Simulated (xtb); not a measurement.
xtb 6.7.1, GFN1-xTB: Cd(OH)(hfac)(dme), 33 atoms. The geometry is a generated start, not checked to be a minimum at this level.

| Item | Value |
|---|---|
| run flags | --grad |
| method | GFN1-xTB |
| --acc | 1 (default) |
| --etemp (K) | 300 (default) |
| basis functions | 108 |
| valence electrons | 122 |

Charge 0 and multiplicity 1 are set for this test and not shown to be the ground state.

One run each on 1 thread. Values of broydamp tried: 0.02, 0.05, 0.1, 0.2, 0.4 (default), 0.6, 0.8, 1.

Problem. Which value of broydamp needs the fewest SCC iterations, and what happens away from it?

Solution. Fewest SCC iterations: 0.4 (default) with 10. The count rises to 34 at 0.02. All converge to one solution.

```csv
broydamp,SCC iterations,end
0.02,34,same solution
0.05,27,same solution
0.1,17,same solution
0.2,14,same solution
0.4 (default),10,same solution
0.6,12,same solution
0.8,13,same solution
1,19,same solution
```
